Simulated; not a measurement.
A self-consistent single point of AgGaS2 (I-42d, 8 atoms in the cell) with the unnamed code.

Method of the run: LDA (PW92), harder PAW files (source: dft) made with PBE (plane waves; the unnamed code).

```yaml
crystal:
  lattice:
    - [-2.94365, 2.94365, 5.26382]
    - [2.94365, -2.94365, 5.26382]
    - [2.94365, 2.94365, -5.26382]
  atoms:
    - { symbol: Ga, position: [0.50000, 0.50000, 0.00000] }
    - { symbol: Ga, position: [0.25000, 0.75000, 0.50000] }
    - { symbol: Ag, position: [0.00000, 0.00000, 0.00000] }
    - { symbol: Ag, position: [0.75000, 0.25000, 0.50000] }
    - { symbol: S, position: [0.87500, 0.83500, 0.46000] }
    - { symbol: S, position: [0.16500, 0.62500, 0.04000] }
    - { symbol: S, position: [0.37500, 0.41500, 0.54000] }
    - { symbol: S, position: [0.58500, 0.12500, 0.96000] }
```

Reference input (self-consistent single point, DFT, LDA (PW92), plane waves, harder PAW files (source: dft) made with PBE): basis.ecutwfc = 1020 eV; kpoints.mp_grid.grid = 5 5 5; hamiltonian.xc = lda; hamiltonian.pseudopotentials = {kind: paw, source: dft}; scf.occupations.method = gaussian; scf.occupations.width = 0.02 eV. This run's input differs from it in these lines:

Unnamed-code input:
```diff
@@ -15,3 +15,3 @@
 basis:
-  ecutwfc: 1020.0 eV
+  ecutwfc: 610.0 eV
 kpoints:
```

Output (repeated stretches shortened):

```
SCF iter   1: F=—  HF=-35093.317141 eV  |F-HF|=—  |Δ(HF+E_count)|=         —  Δρ=3.25e-2  dr2=9.38e-1  ethr=3.10e-3  ⟨swp⟩=7.0  Hψ=4674  notcnv=0  defer=2
all-band conjugate gradients solve this SCF's bands
preconditioner: auto → Resta (q_TF=auto, 2.484 Å⁻¹)
SCF iter   2: F=—  HF=-35093.096752 eV  |F-HF|=—  |Δ(HF+E_count)|=   2.20e-1  Δρ=1.80e-2  dr2=3.08e-1  ethr=9.02e-4  ⟨swp⟩=2.1  Hψ=1416  notcnv=0  defer=98
   [... lines left out ...]
SCF iter   6: F=—  HF=-35093.001952 eV  |F-HF|=—  |Δ(HF+E_count)|=   2.25e-4  Δρ=2.43e-4  dr2=1.22e-4  ethr=9.87e-7  ⟨swp⟩=2.0  Hψ=1768  notcnv=0  defer=97
SCF iter   7: F=—  HF=-35093.001942 eV  |F-HF|=—  |Δ(HF+E_count)|=   9.43e-6  Δρ=1.45e-4  dr2=2.48e-5  ethr=1.17e-7  ⟨swp⟩=2.0  Hψ=1685  notcnv=0  defer=97
SCF iter   8: F=—  HF=-35093.001798 eV  |F-HF|=—  |Δ(HF+E_count)|=   1.45e-4  Δρ=4.26e-5  dr2=2.59e-6  ethr=2.39e-8  ⟨swp⟩=2.0  Hψ=1950  notcnv=0  defer=97
SCF iter   9: F=-35093.001797 eV  HF=-35093.001797 eV  |F-HF|=2.02e-8  |Δ(HF+E_count)|=   5.10e-7  Δρ=7.04e-6  dr2=9.15e-8  ethr=9.62e-11  ⟨swp⟩=12.7  Hψ=7015  notcnv=0
SCF 1 converged in 9 iterations: F = -35093.001797 eV  dr2 = 9.15e-8
Free energy (F): -35093.001797 eV
Internal energy: -35093.001797 eV  (E = F + TS)
E sigma→0 (E₀):  -35093.001797 eV
Fermi energy:    7.159114 eV
--- Forces (eV/Å), atoms counted from 1 ---
  atom   1  Ga     0.00000000    -0.00000000     0.00000000
  atom   2  Ga     0.00000000     0.00000000     0.00000000
  atom   3  Ag     0.00000000     0.00000000     0.00000000
  atom   4  Ag     0.00000000    -0.00000000     0.00000000
  atom   5  S      0.19521720     0.00000000     0.00000000
  atom   6  S     -0.00000000    -0.19521720     0.00000000
  atom   7  S     -0.19521720     0.00000000    -0.00000000
  atom   8  S     -0.00000000     0.19521720     0.00000000
--- Stress (GPa, compression-positive) ---
       -7.590691      -0.000000       0.000000
       -0.000000      -7.590691       0.000000
        0.000000       0.000000      -6.058816
  P = ⅓ Tr σ = -7.0801 GPa (-70.801 kbar)
  The stress holds the Pulay correction. Without it, at fixed plane waves, as pw.x and ABINIT print it: P = -42.8786 GPa
```

The run converged in 9 iterations. Against the reference run the free energy rises by 670 meV/atom, the pressure hardly changes (-7.00 to -7.08 GPa), the largest force goes from 0.203 to 0.195 eV/Å and the gap on the mesh moves little (0.664 to 0.665 eV).

The starting cell has typed, rounded lattice constants, without a prior relaxation at this level. Its lattice was rescaled by a random factor within 2.5 % of one. The unnamed code's pressure includes its estimate of the finite-basis (Pulay) stress. Without the estimate this run gives -42.88 GPa. The cutoff lies below the one recommended for these files.
